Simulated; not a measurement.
Consider this model of amorphous B75C15H30.

```yaml
crystal:
  lattice:
    - [9.52130, 0.10137, 0.03181]
    - [0.10137, 9.68139, -0.17938]
    - [0.03181, -0.17938, 9.48172]
  atoms:
    - { symbol: B, position: [0.28953, 0.55263, 0.53736] }
    - { symbol: B, position: [0.09365, 0.51994, 0.50825] }
    - { symbol: B, position: [0.08710, 0.43592, 0.66640] }
    - { symbol: B, position: [0.87888, 0.16831, 0.98661] }
    - { symbol: B, position: [0.65423, 0.84355, 0.23127] }
    - { symbol: B, position: [0.72811, 0.75482, 0.37139] }
    - { symbol: B, position: [0.56580, 0.23854, 0.12120] }
    - { symbol: B, position: [0.86580, 0.00105, 0.22859] }
    - { symbol: B, position: [0.63372, 0.79068, 0.54919] }
    - { symbol: B, position: [0.62405, 0.91212, 0.40841] }
    - { symbol: B, position: [0.91833, 0.00422, 0.91670] }
    - { symbol: B, position: [0.19284, 0.47464, 0.23485] }
    - { symbol: B, position: [0.38591, 0.26806, 0.18481] }
    - { symbol: B, position: [0.61171, 0.56127, 0.10462] }
    - { symbol: B, position: [0.83463, 0.17895, 0.17310] }
    - { symbol: B, position: [0.90336, 0.47419, 0.90041] }
    - { symbol: B, position: [0.41822, 0.30763, 0.72954] }
    - { symbol: B, position: [0.06104, 0.11503, 0.95622] }
    - { symbol: B, position: [0.54772, 0.96346, 0.58139] }
    - { symbol: B, position: [0.08663, 0.38777, 0.08296] }
    - { symbol: B, position: [0.69374, 0.37744, 0.33840] }
    - { symbol: B, position: [0.82877, 0.08664, 0.67004] }
    - { symbol: B, position: [0.60241, 0.08948, 0.46865] }
    - { symbol: B, position: [0.04477, 0.54308, 0.00436] }
    - { symbol: B, position: [0.21066, 0.41647, 0.41353] }
    - { symbol: B, position: [0.60571, 0.39876, 0.00927] }
    - { symbol: B, position: [0.57864, 0.21999, 0.77514] }
    - { symbol: B, position: [0.92038, 0.16459, 0.80361] }
    - { symbol: B, position: [0.38575, 0.02311, 0.21884] }
    - { symbol: B, position: [0.76974, 0.78674, 0.66111] }
    - { symbol: B, position: [0.41463, 0.16489, 0.82971] }
    - { symbol: B, position: [0.89592, 0.92362, 0.62067] }
    - { symbol: B, position: [0.99638, 0.34741, 0.79075] }
    - { symbol: B, position: [0.94838, 0.65162, 0.51342] }
    - { symbol: B, position: [0.13929, 0.09778, 0.12576] }
    - { symbol: B, position: [0.65349, 0.48350, 0.80081] }
    - { symbol: B, position: [0.38067, 0.92141, 0.63257] }
    - { symbol: B, position: [0.20471, 0.12478, 0.34329] }
    - { symbol: B, position: [0.91755, 0.06262, 0.50972] }
    - { symbol: B, position: [0.11900, 0.78583, 0.94105] }
    - { symbol: B, position: [0.91054, 0.47944, 0.08557] }
    - { symbol: B, position: [0.48450, 0.89808, 0.27669] }
    - { symbol: B, position: [0.49657, 0.47931, 0.39481] }
    - { symbol: B, position: [0.63497, 0.54164, 0.29233] }
    - { symbol: B, position: [0.00754, 0.12819, 0.24862] }
    - { symbol: B, position: [0.79488, 0.86655, 0.95228] }
    - { symbol: B, position: [0.08312, 0.64196, 0.65143] }
    - { symbol: B, position: [0.02963, 0.17496, 0.42861] }
    - { symbol: B, position: [0.16693, 0.30384, 0.93034] }
    - { symbol: B, position: [0.06452, 0.34596, 0.50294] }
    - { symbol: B, position: [0.94646, 0.77089, 0.68728] }
    - { symbol: B, position: [0.64670, 0.11081, 0.64905] }
    - { symbol: B, position: [0.07976, 0.94886, 0.01009] }
    - { symbol: B, position: [0.76080, 0.17143, 0.51487] }
    - { symbol: B, position: [0.83171, 0.30777, 0.87303] }
    - { symbol: B, position: [0.36506, 0.73407, 0.84581] }
    - { symbol: B, position: [0.74804, 0.45096, 0.16106] }
    - { symbol: B, position: [0.70149, 0.94812, 0.69073] }
    - { symbol: B, position: [0.96410, 0.82843, 0.86995] }
    - { symbol: B, position: [0.05756, 0.53221, 0.81634] }
    - { symbol: B, position: [0.76730, 0.03246, 0.38947] }
    - { symbol: B, position: [0.79129, 0.03635, 0.06030] }
    - { symbol: B, position: [0.04602, 0.95315, 0.18872] }
    - { symbol: B, position: [0.37873, 0.44661, 0.83943] }
    - { symbol: B, position: [0.00957, 0.22862, 0.10035] }
    - { symbol: B, position: [0.33834, 0.43696, 0.14125] }
    - { symbol: B, position: [0.44730, 0.52252, 0.03622] }
    - { symbol: B, position: [0.50450, 0.47647, 0.69916] }
    - { symbol: B, position: [0.36146, 0.41323, 0.30622] }
    - { symbol: B, position: [0.89219, 0.90707, 0.39781] }
    - { symbol: B, position: [0.81968, 0.72441, 0.81999] }
    - { symbol: B, position: [0.43249, 0.33739, 0.02575] }
    - { symbol: B, position: [0.45465, 0.56215, 0.22556] }
    - { symbol: B, position: [0.49292, 0.69357, 0.60255] }
    - { symbol: B, position: [0.18178, 0.62873, 0.92195] }
    - { symbol: C, position: [0.45510, 0.53658, 0.55246] }
    - { symbol: C, position: [0.67073, 0.33389, 0.85819] }
    - { symbol: C, position: [0.33116, 0.29804, 0.89305] }
    - { symbol: C, position: [0.74722, 0.33260, 0.48822] }
    - { symbol: C, position: [0.69388, 0.84978, 0.82172] }
    - { symbol: C, position: [0.23608, 0.69580, 0.60125] }
    - { symbol: C, position: [0.34934, 0.58699, 0.90916] }
    - { symbol: C, position: [0.74456, 0.90214, 0.10945] }
    - { symbol: C, position: [0.79085, 0.56634, 0.81876] }
    - { symbol: C, position: [0.08971, 0.20281, 0.81849] }
    - { symbol: C, position: [0.19276, 0.24742, 0.45905] }
    - { symbol: C, position: [0.89848, 0.74716, 0.38579] }
    - { symbol: C, position: [0.70616, 0.28494, 0.20115] }
    - { symbol: C, position: [0.35956, 0.76855, 0.68249] }
    - { symbol: C, position: [0.28885, 0.13612, 0.19126] }
    - { symbol: H, position: [0.11288, 0.87565, 0.25795] }
    - { symbol: H, position: [0.66878, 0.63149, 0.39188] }
    - { symbol: H, position: [0.57160, 0.12373, 0.06762] }
    - { symbol: H, position: [0.65707, 0.66383, 0.05846] }
    - { symbol: H, position: [0.58904, 0.81140, 0.84087] }
    - { symbol: H, position: [0.41162, 0.83473, 0.35500] }
    - { symbol: H, position: [0.35732, 0.28808, 0.62471] }
    - { symbol: H, position: [0.20584, 0.76030, 0.51222] }
    - { symbol: H, position: [0.86203, 0.56600, 0.53642] }
    - { symbol: H, position: [0.15733, 0.16028, 0.73391] }
    - { symbol: H, position: [0.95815, 0.60886, 0.10339] }
    - { symbol: H, position: [0.35870, 0.05844, 0.79370] }
    - { symbol: H, position: [0.49862, 0.23820, 0.24769] }
    - { symbol: H, position: [0.15566, 0.59326, 0.24795] }
    - { symbol: H, position: [0.40313, 0.82226, 0.93024] }
    - { symbol: H, position: [0.96243, 0.30389, 0.42425] }
    - { symbol: H, position: [0.52613, 0.80505, 0.18164] }
    - { symbol: H, position: [0.53452, 0.13389, 0.87976] }
    - { symbol: H, position: [0.24762, 0.21181, 0.55150] }
    - { symbol: H, position: [0.20324, 0.88500, 0.97635] }
    - { symbol: H, position: [0.21185, 0.41961, 0.69215] }
    - { symbol: H, position: [0.39242, 0.66754, 0.25029] }
    - { symbol: H, position: [0.81108, 0.53722, 0.70414] }
    - { symbol: H, position: [0.65739, 0.36706, 0.55707] }
    - { symbol: H, position: [0.21243, 0.01475, 0.39667] }
    - { symbol: H, position: [0.27618, 0.98293, 0.59578] }
    - { symbol: H, position: [0.83084, 0.39501, 0.53372] }
    - { symbol: H, position: [0.52091, 0.16363, 0.41126] }
    - { symbol: H, position: [0.94513, 0.71022, 0.28503] }
    - { symbol: H, position: [0.10137, 0.38376, 0.23167] }
```

All values below come from PBE, scalar-relativistic without spin-orbit coupling (plane waves to 420 eV, PAW). Neutral PBE cell, run at fixed geometry for the pressure and levels: sampling: a 2×2×2 Γ-centred mesh; Fermi-Dirac width 0.05 eV; collinear spin, started from a total moment of 1 μB.

A CHGNet melt-quench gave the starting glass, which DFT then relaxed. The hot cell started wider than the set density and was brought back towards it in steps. It is the lowest in DFT energy of 2 quenches. It is a model cell: composition and starting density were chosen by hand, and all elements were melted together. No dispersion term was used. A short ab initio anneal came between quench and relaxation. Its density started from a set value of 1.94 and ended at 1.94 g/cm³. Cooling (nominally 240 K/ps over its main leg) ran many orders faster than in experiment, which tends to leave more defects and strain. Values belong to this one cell and scatter from quench to quench. The volume was held where the preparation left it.

### Question
Give the pressure and the spacing of the highest filled and lowest empty levels.

### Answer

| Item | Result |
|---|---|
| Pressure on a 2×2×2 Γ-centred mesh | 3.01 GPa |
| Largest force and stress component on that mesh (the relaxation ran on one k-point at (1/4, 1/4, 1/4)) | 0.11 eV/Å and 3.1 GPa |
| Gap on a 2×2×2 Γ-centred mesh (PBE) | none: the levels overlap by 0.34 eV |
| Net moment | 0.00 μB |

The levels at the Fermi energy are partly filled, as they must be without a moment, since the cell has an odd number of electrons (315). A closed spacing in one fast-quenched cell at PBE doesn't show the material to be a metal.

Bonds are counted up to B-B 2.06 Å, B-C 1.96 Å, B-H 1.42 Å, C-C 1.82 Å, C-H 1.32 Å, H-H 0.90 Å.

A PBE run on one k-point at (1/4, 1/4, 1/4), with 0.01 eV smearing and spin started on atoms that lack a bond or may hold spare charge, kept a net moment of 1.00 μB and a gap of 0.12 eV. Mesh and smearing differ, so the two runs' energies don't show which state is lower.
